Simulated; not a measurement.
## B, pressure series

The reference is B in a hypothetical dense, metallic cell (space group Cmce, No. 64), not boron's stable phase at these pressures, which is built of icosahedra.

```xyz
4
Lattice="1.4690 -2.6622 0.0000 1.4690 2.6622 0.0000 0.0000 0.0000 3.2639" Properties=species:S:1:pos:R:3 pbc="T T T"
B      1.4690     0.8303     1.9262
B      1.4690    -0.8303     1.3377
B      1.4690    -1.8319     2.9696
B      1.4690     1.8319     0.2943
```

Cell and atoms are relaxed at each pressure.

Levels (PAW): PBE (420 eV, scalar-relativistic without spin-orbit coupling); PBEsol (420 eV, no spin-orbit coupling).

The base cell above is that of PBE; each level relaxes its own structures.

```
case         volume per atom, PBE  volume per atom, PBEsol
-----------  --------------------  -----------------------
P = −2 GPa                6.43 Å³                      [?]
P = −1 GPa                6.41 Å³                  6.33 Å³
P = 0.3 GPa               6.37 Å³                  6.30 Å³
P = 0.7 GPa               6.36 Å³                  6.29 Å³
P = 1.5 GPa               6.35 Å³                  6.27 Å³
P = 3 GPa                 6.31 Å³                      [?]
P = 5 GPa                 6.27 Å³                      [?]
P = 7.5 GPa               6.21 Å³                      [?]
P = 10 GPa                6.16 Å³                  6.09 Å³
```

**Question.** Some entries are withheld; estimate them.

**Answer.** 
- P = −2 GPa, volume per atom, PBEsol: 6.35 Å³
- P = 3 GPa, volume per atom, PBEsol: 6.24 Å³
- P = 5 GPa, volume per atom, PBEsol: 6.19 Å³
- P = 7.5 GPa, volume per atom, PBEsol: 6.14 Å³

PBE lies above PBEsol in every row, by 0.07 Å³ to 0.08 Å³. They put the cases in the same order.

Each relaxation kept the symmetry of its starting cell; stability was not tested.
